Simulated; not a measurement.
## Yb, magnetic orders

Start from Yb in the fcc (Cu type) structure (space group Fm-3m, No. 225).

```yaml
crystal:
  lattice:
    - [0.00000, 2.59899, 2.59899]
    - [2.59899, 0.00000, 2.59899]
    - [2.59899, 2.59899, 0.00000]
  atoms:
    - { symbol: Yb, position: [0.00000, 0.00000, 0.00000] }
```

Each order is relaxed in cell and atoms; arrows give the starting signs on the magnetic atoms.

Level of theory: r2SCAN, no spin-orbit coupling, earlier PAW set.

Notes on the quantities. energy relative to the base: σ→0; to 0.01 eV only: unlike meshes or grids; space group: of the atoms, moments ignored.

```tsv
variant	energy relative to the base	space group	shortest interatomic distance
base	0.00 eV/atom	Fm-3m (No. 225)	3.676 Å
↑↓ start, q = (0, 1/2, 1/2), 2 atoms	-0.02 eV/atom	Im-3m (No. 229)	3.525 Å
non-magnetic	0.00 eV/atom	Fm-3m (No. 225)	3.676 Å
↑↓ start, q = (0, 0, 1/2), 2 atoms	0.00 eV/atom	Fm-3m (No. 225)	3.676 Å
```

The state of the 4f shell was not checked for lower solutions. The lower energy of the q = (0, 1/2, 1/2) start is structural, not magnetic: its cell relaxed from fcc to bcc and ended without moments. Seeded moments were not kept for ↑↓ start, q = (0, 1/2, 1/2), 2 atoms, the base and ↑↓ start, q = (0, 0, 1/2), 2 atoms. All final runs are without spin polarisation.
